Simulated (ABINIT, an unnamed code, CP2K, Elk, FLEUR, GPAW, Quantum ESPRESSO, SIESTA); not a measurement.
## Te (P3_121, 3 atoms in the cell) computed with different codes at matched settings

Self-consistent single point, at a second geometry (lattice scaled by 0.98). First geometry:

```yaml
crystal:
  lattice:
    - [2.25721, -3.90959, 0.00000]
    - [2.25721, 3.90959, 0.00000]
    - [0.00000, 0.00000, 6.00235]
  atoms:
    - { symbol: Te, position: [0.00000, 0.26300, 0.66667] }
    - { symbol: Te, position: [0.73700, 0.73700, 0.00000] }
    - { symbol: Te, position: [0.26300, 0.00000, 0.33333] }
```

Shared settings, as the unnamed code writes them: kpoints.mp_grid.grid = 5 5 3; scf.occupations.method = fermi_dirac; scf.occupations.width = 0.05 eV. Potentials and cutoffs stand in the table.

```
code                                                                                                                                model  ΔF from the first geometry (meV/atom)  pressure (GPa)  largest force (eV/Å)  gap on the mesh (eV)         cutoff
----------------  -----------------------------------------------------------------------------------------------------------------------  -------------------------------------  --------------  --------------------  --------------------  -------------
Quantum ESPRESSO                                                                        PBE, SSSP 1.1.2 efficiency (PBE) pseudopotentials                                   22.2            3.38                 0.589                 1.021          40 Ry
CP2K                                                              PBE, GPW, DZVP-MOLOPT-SR-GTH basis, GTH-PBE potentials (GTH_POTENTIALS)                                   35.9            4.54                 0.700                 1.026    grid 400 Ry
GPAW                                                                                         PBE, GPAW PAW datasets PBE (gpaw-data 1.0.1)                                   17.5            2.95                 0.435                 1.028         600 eV
ABINIT                                                                                                        PBE, PAW (JTH v2.0 PBE PAW)                                   22.8            3.42                 0.564                 1.027          40 Ry
unnamed                                                                                                            PBE, default PAW files                                   22.0            3.32                 0.475                 1.035        default
SIESTA            GGA PBE, numerical atomic orbitals DZP, PseudoDojo PBE standard norm-conserving potentials (rewritten from UPF to PSML)                                   29.8            4.84                 1.199                 1.005    grid 300 Ry
Elk                                        PBE, all-electron FP-LAPW, Elk's shipped species files, APW+lo basis with extra local orbitals                                   20.7               –                     –                 1.035       rgkmax 8
FLEUR                                                                        PBE, all-electron FLAPW (FLEUR), scalar-relativistic valence                                   23.1               –                 0.491                 1.035  Kmax 4 1/bohr
```

A dash marks a value that a program does not give, or that is left out as unsure.

Gaps are read on the mesh, which is centred on Γ and misses the zone corner H, near which tellurium has its band edges. They therefore lie far above the true PBE gap, and their agreement says only that the programs give similar levels at the same k-points.

On the unnamed code's run: spin-orbit coupling is off.

The spread over the programs that give each value: ΔF from the first geometry within 18.4 meV/atom; pressure within 1.89 GPa; largest force within 0.764 eV/Å; gap on the mesh within 0.030 eV.

CP2K and SIESTA use small atom-centred bases, whose incompleteness enters pressures, forces and empty levels differently from a plane-wave cutoff. Elk and FLEUR treat all electrons, but the usual bases taken here (sphere radii, linearisation, local orbitals, empty states) were not tested for convergence, so the values are no reference for the others. The unnamed code's pressure is given at a fixed set of plane waves, as the other plane-wave codes print theirs. In the pressure, CP2K (by 1.19) and SIESTA (by 1.49) lie more than 1 GPa from the median of the plane-wave programs. In the force vectors, CP2K (by 0.180), GPAW (by 0.085) and SIESTA (by 0.679) lie more than 0.08 eV/Å from the median of the plane-wave programs.

The starting cell has typed, rounded lattice constants, without a prior relaxation at this level. Its lattice was rescaled by a random factor within 2.5 % of one. For this run, on top of that: lattice scaled by 0.98.

Keys are those of the unnamed code.
